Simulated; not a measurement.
**A computed series for PbSe: response to strain**

The parent structure is PbSe in the rock salt structure (space group Fm-3m, No. 225; a = 6.2177 Å). Axes: x, y, z lie along the cube axes.

Strains are applied to the cell and any free atomic positions relax; under biaxial strain the out-of-plane vector relaxes too; under stress the whole cell relaxes.

Levels (PAW, earlier PAW set): PBE (420 eV, spin-orbit coupling left out); r2SCAN (500 eV, scalar-relativistic without spin-orbit coupling).

The base cell above is that of PBE; each level relaxes its own structures.

```tsv
case	shift of the gap caused by the change, PBE	shift of the gap caused by the change, r2SCAN
biaxial strain +0.74 %, plane normal [001], relaxed out of plane	+0.04 eV	?
biaxial strain −0.79 %, plane normal [111], relaxed out of plane	-0.11 eV	-0.13 eV
biaxial strain +3.29 %, plane normal [111], relaxed out of plane	-0.27 eV	-0.31 eV
isotropic strain −1.37 %	-0.13 eV	?
isotropic strain +2.00 %	+0.16 eV	?
uniaxial strain ε_xx = +1.00 %	+0.03 eV	+0.03 eV
uniaxial strain ε_xx = +1.42 %	+0.04 eV	+0.04 eV
uniaxial strain ε_yy = −1.03 %	-0.03 eV	?
uniaxial strain ε_zz = −4.93 %	-0.24 eV	-0.26 eV
strain tensor (xx, yy, zz, yz, xz, xy) = (+1.88, −1.50, −0.27, +0.20, −1.91, −0.45) %	-0.22 eV	-0.25 eV
strain tensor (xx, yy, zz, yz, xz, xy) = (+0.09, −0.95, −0.35, +1.18, −1.78, +0.38) %	-0.29 eV	?
uniaxial stress, 1 GPa tension along x	+0.02 eV	?
```

Question: Some entries are withheld; estimate them.

Answer: 
- biaxial strain +0.74 %, plane normal [001], relaxed out of plane, shift of the gap caused by the change, r2SCAN: +0.04 eV
- isotropic strain −1.37 %, shift of the gap caused by the change, r2SCAN: -0.14 eV
- isotropic strain +2.00 %, shift of the gap caused by the change, r2SCAN: +0.17 eV
- uniaxial strain ε_yy = −1.03 %, shift of the gap caused by the change, r2SCAN: -0.04 eV
- strain tensor (xx, yy, zz, yz, xz, xy) = (+0.09, −0.95, −0.35, +1.18, −1.78, +0.38) %, shift of the gap caused by the change, r2SCAN: -0.33 eV
- uniaxial stress, 1 GPa tension along x, shift of the gap caused by the change, r2SCAN: +0.02 eV

The two levels differ by at most about 0.05 eV. They put the cases in the same order.

Spin-orbit coupling, missing from the scalar runs, can matter with Pb. Stability under load was not tested beyond the relaxation. The zero or small gap of PbSe under biaxial strain +3.29 %, plane normal [111], relaxed out of plane, PbSe under uniaxial strain ε_zz = −4.93 %, PbSe under strain tensor (xx, yy, zz, yz, xz, xy) = (+1.88, −1.50, −0.27, +0.20, −1.91, −0.45) % and PbSe under strain tensor (xx, yy, zz, yz, xz, xy) = (+0.09, −0.95, −0.35, +1.18, −1.78, +0.38) % can change with the level of theory.
